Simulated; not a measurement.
A 31-atom cell of Sc vacancy in Al3Sc (Pm-3m), charge 0, off equilibrium (a step of a relaxation). These are PBE, PAW (plane waves to 420 eV) values and carry that method's errors. 5×5×5 Γ-centred k-points, no spin polarisation. The relaxation began from host sites. No random moves were made, so the site's symmetry is held.

```
31
Lattice="8.212 0.000 0.000 0.000 8.212 0.000 0.000 0.000 8.212" Properties=species:S:1:pos:R:3 pbc="T T T"
Al     0.000     1.958     1.958
Al     1.958     0.000     1.958
Al     1.958     1.958     0.000
Sc     0.000     0.000     4.106
Al     0.000     1.958     6.254
Al     1.958     0.000     6.254
Al     2.020     2.020     4.106
Sc     0.000     4.106     0.000
Al     0.000     6.254     1.958
Al     2.020     4.106     2.020
Al     1.958     6.254     0.000
Sc     0.000     4.106     4.106
Al     0.000     6.254     6.254
Al     2.020     4.106     6.192
Al     2.020     6.192     4.106
Sc     4.106     0.000     0.000
Al     4.106     2.020     2.020
Al     6.254     0.000     1.958
Al     6.254     1.958     0.000
Sc     4.106     0.000     4.106
Al     4.106     2.020     6.192
Al     6.254     0.000     6.254
Al     6.192     2.020     4.106
Sc     4.106     4.106     0.000
Al     4.106     6.192     2.020
Al     6.192     4.106     2.020
Al     6.254     6.254     0.000
Sc     4.106     4.106     4.106
Al     4.106     6.192     6.192
Al     6.192     4.106     6.192
Al     6.192     6.192     4.106
```

Problem. Which atoms (counted from 1) feel the largest forces, and how much energy is released by the end of this relaxation?

Solution. 
```tsv
atom	Fx	Fy	Fz	size (eV/Å)
Al1	0.00	0.28	0.28	0.39
Al2	0.28	0.00	0.28	0.39
Al3	0.28	0.28	0.00	0.39
Al5	0.00	0.28	-0.28	0.39
Al6	0.28	0.00	-0.28	0.39
Al13	0.00	-0.28	-0.28	0.39
Al11	0.28	-0.28	0.00	0.39
Al9	0.00	-0.28	0.28	0.39
Al27	-0.28	-0.28	0.00	0.39
Al22	-0.28	0.00	-0.28	0.39
Al19	-0.28	0.28	0.00	0.39
Al18	-0.28	0.00	0.28	0.39
```
Relaxation lowers the energy by 0.19 eV.
